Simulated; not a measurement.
(MgSe)6/(CdSe)6 rock salt (001) superlattice on BaO (CdSe held in this type, which need not be the stable form)

A (001) superlattice of 6 layers of MgSe and 6 of CdSe (both in the rock salt type), in-plane lattice that of BaO; the cell holds Mg6Se12Cd6 (CdSe held in this type, which need not be the stable form).

Values marked by level come from PBE (plane waves to 420 eV, PAW); r2SCAN (plane waves to 500 eV, PAW). Geometries and values that name no level are of the first. No spin–orbit coupling; PBE gaps are too small against experiment. Its k-point mesh 8×8×1, Fermi–Dirac width 0.01 eV.

The period comes out as 34.07 Å. The in-plane lattice vector comes out as 3.941 Å. The strain of bulk MgSe held on this lattice, in plane and along the normal is +1.20 %, then -0.70 %. The strain of bulk CdSe held on this lattice, in plane and along the normal is -2.85 %, then +2.31 % and the PBE gap of the superlattice over the mesh and listed points off it is closed, bands overlapping by 0.2 eV, a closing that PBE's small gaps can cause. The r2SCAN gap of the superlattice over the mesh and listed points off it is 0.16 eV.

```xyz
24
Lattice="3.9412 0.0000 0.0000 0.0000 3.9412 0.0000 0.0000 0.0000 34.0651" Properties=species:S:1:pos:R:3 pbc="T T T"
Mg     0.0000     0.0000    -0.0074
Se     1.9706     1.9706     0.0048
Mg     1.9706     1.9706     2.7425
Se     0.0000     0.0000     2.7357
Mg     0.0000     0.0000     5.4704
Se     1.9706     1.9706     5.4745
Mg     1.9706     1.9706     8.2104
Se     0.0000     0.0000     8.2063
Mg     0.0000     0.0000    10.9383
Se     1.9706     1.9706    10.9451
Mg     1.9706     1.9706    13.6881
Se     0.0000     0.0000    13.6759
Cd     0.0000     0.0000    16.5576
Se     1.9706     1.9706    16.5033
Cd     1.9706     1.9706    19.4724
Se     0.0000     0.0000    19.4609
Cd     0.0000     0.0000    22.4075
Se     1.9706     1.9706    22.3999
Cd     1.9706     1.9706    25.3383
Se     0.0000     0.0000    25.3459
Cd     0.0000     0.0000    28.2734
Se     1.9706     1.9706    28.2849
Cd     1.9706     1.9706    31.1883
Se     0.0000     0.0000    31.2425
```
